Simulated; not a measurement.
Base system: LiNbO3 (space group R-3c, No. 167; a = 5.185 Å, c = 13.689 Å (hexagonal axes)). This is the paraelectric high-temperature phase, kept centrosymmetric by symmetry in both relaxations; the ground state is the ferroelectric R3c phase. Axes: x lies along a and z along c of the hexagonal cell.

Computed with r2SCAN (PAW, without spin-orbit coupling).

It is then changed as follows: the cell is scaled by 0.9936 in all directions; the atoms relax in the strained cell.

**Question.** Predict the stress tensor and what it implies for the stiffness.

**Answer.** Stress of the strained cell less that of the base (GPa, compression positive):
```
   3.18    0.00    0.00
   0.00    3.18    0.00
   0.00    0.00    3.26
```

Then B = −ΔP/(ΔV/V₀) with ΔV/V₀ = -0.0191 gives secant stiffness values (nonlinear terms included at this strain): B (at held cell shape, above the free-shape value) ≈ 168 GPa.

No phonon test of stability was made.
